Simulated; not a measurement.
Starting geometry of a relaxation of a model of amorphous Zr$_{30}$O$_{60}$, as a machine-learned potential (CHGNet) and a short ab initio anneal left it, thermal displacements included (the thermostat lags, so the frame can be far hotter than the set 300 K). It is a model cell: composition and starting density were chosen by hand, and all elements were melted together.

```
CELL_PARAMETERS angstrom
     10.52895     0.00000     0.00000
      0.00000    10.52895     0.00000
      0.00000     0.00000    10.52895
ATOMIC_POSITIONS crystal
  Zr 0.42909 0.10935 0.05712
  Zr 0.40726 0.11111 0.44431
  Zr 0.85888 0.77508 0.04566
  Zr 0.14299 0.87791 0.98774
  Zr 0.24474 0.58246 0.07192
  Zr 0.24899 0.79518 0.57665
  Zr 0.36945 0.05930 0.75237
  Zr 0.36381 0.85441 0.21553
  Zr 0.92762 0.12092 0.07253
  Zr 0.55444 0.43085 0.94340
  Zr 0.16543 0.33565 0.25497
  Zr 0.99904 0.66972 0.77014
  Zr 0.87944 0.45308 0.04346
  Zr 0.84956 0.24485 0.78933
  Zr 0.39077 0.52845 0.37287
  Zr 0.86472 0.26804 0.40035
  Zr 0.09995 0.05780 0.38435
  Zr 0.72367 0.62055 0.25954
  Zr 0.52400 0.79350 0.92252
  Zr 0.96552 0.53723 0.45608
  Zr 0.61499 0.29862 0.23227
  Zr 0.07132 0.04374 0.70741
  Zr 0.77584 0.93586 0.75102
  Zr 0.91424 0.83422 0.49092
  Zr 0.35798 0.53388 0.75387
  Zr 0.18015 0.26754 0.94700
  Zr 0.68550 0.97386 0.28335
  Zr 0.55040 0.77321 0.52864
  Zr 0.16847 0.33780 0.59859
  Zr 0.60787 0.38277 0.57026
  O  0.99820 0.83157 0.84404
  O  0.35834 0.44321 0.57365
  O  0.04042 0.21951 0.77651
  O  0.84362 0.66549 0.41228
  O  0.71986 0.86446 0.46034
  O  0.92467 0.99384 0.36190
  O  0.73830 0.80066 0.20539
  O  0.03395 0.15912 0.23920
  O  0.17695 0.45236 0.42931
  O  0.24093 0.15091 0.62191
  O  0.72865 0.35379 0.87866
  O  0.68570 0.46612 0.15363
  O  0.37351 0.93738 0.57432
  O  0.52276 0.91643 0.12010
  O  0.28556 0.97313 0.07952
  O  0.53779 0.39140 0.38290
  O  0.85085 0.75644 0.67752
  O  0.33653 0.19361 0.86961
  O  0.08784 0.92833 0.54489
  O  0.78654 0.09005 0.87024
  O  0.03346 0.22494 0.50343
  O  0.09448 0.46526 0.07279
  O  0.22292 0.92848 0.77960
  O  0.87072 0.61285 0.14027
  O  0.54307 0.63157 0.33419
  O  0.61699 0.57408 0.56991
  O  0.50650 0.91074 0.37251
  O  0.35236 0.46862 0.97703
  O  0.99708 0.47682 0.63243
  O  0.50984 0.41932 0.77151
  O  0.99236 0.91595 0.08468
  O  0.34723 0.76164 0.02562
  O  0.09517 0.69084 0.99983
  O  0.27138 0.22661 0.10638
  O  0.24581 0.95846 0.33313
  O  0.23848 0.20935 0.39420
  O  0.47094 0.98276 0.89311
  O  0.69650 0.14902 0.38089
  O  0.53785 0.27675 0.04469
  O  0.09024 0.08044 0.94274
  O  0.18611 0.65582 0.73948
  O  0.43046 0.72905 0.76162
  O  0.07898 0.70540 0.51316
  O  0.48578 0.12896 0.25090
  O  0.97001 0.40511 0.31490
  O  0.95924 0.29340 0.98501
  O  0.28846 0.67552 0.25808
  O  0.89053 0.03407 0.65467
  O  0.87444 0.57675 0.90075
  O  0.76054 0.28483 0.60401
  O  0.78355 0.01181 0.12048
  O  0.32039 0.43441 0.22176
  O  0.58680 0.61577 0.94941
  O  0.79979 0.24760 0.19690
  O  0.77755 0.43544 0.41734
  O  0.59981 0.90295 0.67928
  O  0.20915 0.40078 0.77932
  O  0.37673 0.69382 0.48936
  O  0.73312 0.83807 0.91121
  O  0.48402 0.19051 0.58536
```

All values below come from PBE, scalar-relativistic without spin-orbit coupling (plane waves to 420 eV, PAW). Sampling: the zone centre alone; Fermi-Dirac width 0.02 eV; no spin polarisation. The cell may change its volume and shape.

Bonds are counted up to Zr-Zr 3.41 Å, Zr-O 2.62 Å, O-O 1.58 Å. Two cations that share two anions don't count as bonded, nor two that share one unless they lie closer than Zr-Zr 3.32 Å.

What does the relaxation do?

The energy falls by 169 meV/atom in 18 steps, and the largest force component goes from 4.27 to 0.020 eV/Å. The run converged. The volume changes by -3.2 %, to 1130.0 Å³ (the energy change holds a step of up to some meV/atom where a fresh plane-wave basis is taken at the new cell). Stress components of up to 0.1 GPa stay. Mean coordination at one set of cut-offs (metal atoms count anions alone where O, N, F or Cl are present): Zr 6.03 to 6.57, O 3.02 to 3.28.

How do the atoms move (Å, apart from the cell's own change and a common shift)?


```csv
atom,dx,dy,dz
O59,-0.61,-0.04,0.30
O55,-0.34,0.33,-0.48
O56,-0.22,0.14,-0.60
O50,0.61,0.13,-0.11
O41,0.28,0.45,0.32
O80,-0.37,-0.07,0.49
Zr16,0.04,-0.38,-0.43
Zr18,-0.27,-0.19,0.47
Zr14,0.08,0.54,-0.12
O58,0.08,0.29,-0.44
O33,0.08,0.19,-0.49
O73,-0.30,-0.16,0.36
O79,0.34,0.23,0.29
O86,0.09,-0.01,0.48
O88,-0.25,-0.14,0.40
O63,0.06,0.24,0.41
O54,0.17,-0.14,0.41
Zr26,-0.16,0.28,-0.32
O60,0.28,0.27,-0.22
Zr6,-0.21,0.06,0.39
O83,-0.06,0.18,0.38
Zr28,-0.06,0.13,0.39
O78,0.01,-0.33,-0.24
Zr3,0.32,-0.20,0.16
Zr7,0.35,0.07,-0.20
Zr29,0.19,-0.29,-0.19
Zr1,-0.33,0.19,-0.11
O89,0.10,-0.12,0.36
O84,0.11,0.18,-0.33
O81,-0.28,0.24,0.00
O72,0.31,-0.17,-0.10
O85,0.04,-0.34,0.11
Zr27,-0.12,-0.31,-0.13
Zr2,-0.05,-0.30,-0.17
Zr23,0.13,-0.11,0.31
O64,-0.26,0.14,-0.18
Zr13,0.01,-0.12,0.32
O65,0.19,-0.07,0.27
O31,0.01,0.28,-0.15
O87,-0.06,0.12,-0.29
O45,-0.09,0.05,0.30
O44,0.17,-0.26,0.03
O75,0.08,-0.06,-0.28
O32,0.16,-0.22,-0.12
O52,0.20,-0.20,-0.09
Zr12,-0.16,-0.19,-0.15
Zr10,0.16,0.24,0.04
O37,0.12,-0.24,0.11
Zr4,0.23,0.11,-0.13
O51,-0.13,-0.12,-0.22
O67,0.00,0.25,0.13
O40,-0.02,-0.27,-0.07
O43,0.22,-0.12,0.13
Zr20,-0.03,-0.25,0.08
Zr9,-0.08,-0.14,-0.20
O76,0.10,0.00,-0.23
Zr8,0.15,-0.16,0.11
O68,-0.05,-0.03,-0.23
Zr25,0.02,0.07,-0.22
O77,-0.22,0.06,0.02
O71,0.02,0.13,0.19
O46,-0.09,-0.03,-0.20
O66,0.14,0.01,-0.17
O82,-0.03,0.20,-0.06
Zr21,-0.01,-0.20,-0.08
O70,0.11,0.06,-0.18
Zr22,-0.08,-0.03,0.19
Zr19,0.13,0.14,0.07
O35,-0.14,-0.11,0.10
O39,-0.19,0.01,0.08
Zr30,-0.19,-0.03,-0.08
O74,-0.17,0.05,-0.10
Zr24,-0.13,0.00,0.14
O47,-0.17,-0.05,0.06
Zr15,-0.09,0.13,0.08
O36,-0.02,-0.16,0.02
O38,-0.02,0.06,-0.14
O90,0.04,-0.14,-0.06
Zr5,0.07,0.13,0.05
O34,0.09,-0.09,0.07
O48,-0.02,0.07,-0.12
O53,0.14,0.02,0.00
O62,-0.02,0.04,-0.12
Zr11,-0.04,0.02,-0.11
O49,0.08,-0.01,0.05
O61,0.00,0.08,0.03
O57,-0.08,0.01,0.00
O42,-0.07,0.00,0.01
O69,-0.05,0.03,-0.01
Zr17,0.02,-0.04,-0.03
```
